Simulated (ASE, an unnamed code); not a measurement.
A thermal frame of CuAu, cell Cu27Au27, brought to this temperature after a much hotter stage, and still above the alloy's measured liquidus [in the CHGNet run: it was liquid; mean temperature 1255 K (target 1270 K); density 12.34 g/cm³, volume +22 % from the start crystal's], from MD with the machine-learned potential CHGNet 0.3.0 in ASE at 1270 K. DFT level: PBE, large-core Au (plane waves, PAW; the unnamed code).

```yaml
plane_wave_cutoff: 420 eV
k-points: one point, (1/4, 1/4, 1/4)
Fermi-Dirac width: 0.109 eV
spin: not polarised; no spin-orbit coupling
```

A check of the k-sampling: on the last frame of the same run a denser mesh moved the PBE, large-core Au forces by 0.049 eV/Å rms, the static pressure by -0.04 GPa and the free energy by 2 meV/atom. Warnings of the run: datasets by core. CHGNet's forces on these frames are only 0.83 times the DFT ones, so the frames come from a softer potential than DFT's own.

```xyz
54
Lattice="8.9710 0.0000 0.0000 0.0000 8.9710 0.0000 0.0000 0.0000 11.7584" Properties=species:S:1:pos:R:3 pbc="T T T"
Cu    -1.5898    -1.8363     1.9890
Au     2.4727    -0.0395     2.4273
Cu     0.3139    -2.8322     2.8936
Au     1.9019     2.0155     4.4135
Cu     2.6995    -2.8516     8.0283
Au     1.4295     1.8504     7.7029
Cu     3.8734     0.2241     4.5264
Au    -4.9033     4.6259    -1.3685
Cu     0.7772     1.9220     1.0301
Au     4.1136     4.2988     4.7996
Cu     2.1267     4.2673     6.2636
Au     0.0018     6.4401     9.8279
Cu    -6.7085     4.0678    -2.6402
Au     2.9342     6.4050     3.4429
Cu    -1.4916     3.0670     2.1299
Au     4.0413     6.6026     6.0185
Cu    -1.9632     4.9380    10.2698
Au    -0.7763     5.2493    12.2939
Cu     2.3243     0.3700    -0.4723
Au     6.1488     2.4855     5.6469
Cu     0.6604    -1.0086     0.8665
Au     0.2456     0.2255     9.7376
Cu     5.1461    -2.8526     8.7145
Au     3.7317    -0.1253     8.3504
Cu     3.6736     2.7869     0.5561
Au     1.1168     3.8983     2.6941
Cu     3.9517     3.0374     7.1276
Au     7.1873     4.6064     3.8352
Cu    -0.2548     3.8782     5.6087
Au     8.4410     3.8814     7.9949
Cu     0.6910     8.2943     4.1291
Au     6.0017     7.0123    -0.1920
Cu     5.3077     6.9756     2.8964
Au     6.0554     9.7816     2.9711
Cu     6.3096     4.8956     6.4952
Au     2.0057     4.6718    11.5948
Cu     6.0102     3.0195    -0.3101
Au     8.4424     1.4896     3.7631
Cu     8.2176     0.2038     5.8071
Au    10.7407    -0.5241     6.7922
Cu     3.6890    -1.5562    10.4073
Au     5.9211     2.8241     8.7520
Cu     3.4957     7.0109     0.8874
Au     5.0302     4.6766     1.5874
Cu     5.6483    -0.1199     6.4583
Au     9.8488     6.2828     5.6894
Cu     7.9817     0.7541     7.8490
Au     8.6237     2.9591    10.8516
Cu     3.5614     2.1701    -2.1949
Au     7.5457     9.8715     0.5348
Cu     7.0263     7.3306     4.8780
Au     4.8952     9.4365    11.7782
Cu     7.0028     7.0390     7.6615
Au     6.2504     8.8745     9.5018
```

Forces from the machine-learned potential CHGNet 0.3.0 on some atoms (eV/Å):

```tsv
atom	Fx Fy Fz
Cu7	0.365 -0.417 0.305
Au26	0.225 -0.576 -0.188
Cu35	-0.119 0.180 0.102
Cu39	-0.127 -0.603 -0.511
Cu45	0.138 0.112 0.001
Cu53	0.758 0.488 -0.433
```

### Question
Give the DFT forces on the same atoms (eV/Å), the static pressure (no kinetic part).

### Answer

```
atom              Fx Fy Fz
----  --------------------
Cu7     0.488 -0.206 0.500
Au26   0.366 -0.543 -0.504
Cu35    -0.114 0.497 0.254
Cu39  -0.049 -0.827 -0.642
Cu45     0.277 0.083 0.046
Cu53    0.984 0.476 -0.481
```
static pressure (no kinetic part): -0.71 GPa
